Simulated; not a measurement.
The reference is SnTe in the rock salt structure (space group Fm-3m, No. 225; a = 6.4093 Å). Axes: x, y, z lie along the cube axes.

Method: PBE, spin-orbit coupling left out.

Strains are applied to the cell and any free atomic positions relax.

One change was made to it. Results:

The band gap goes from 0.05 eV to zero; the energy goes up by 1.4 meV/atom; the pressure (mean of the normal stresses, compression positive) is still 0.0 GPa; the shortest interatomic distance remains 6.056 bohr.

**Question.** Which change produced these results?
(A) tensor shear ε_xy = +0.29 %
(B) tensor shear ε_xy = +2.00 %
(C) tensor shear ε_xy = +1.43 %

**Answer.** C, tensor shear ε_xy = +1.43 %. For comparison, the energy relative to the base in the other runs: tensor shear ε_xy = +0.29 % gives +0.1 meV/atom; tensor shear ε_xy = +2.00 % gives +2.7 meV/atom.

With Te present, leaving out spin-orbit coupling can change the band edges. Whether these cells are dynamically stable was not tested. The final runs are not spin-polarised. Gaps under 0.05 eV, about the width of the smearing, are given as zero. The zero or small gap of SnTe can change with the level of theory.
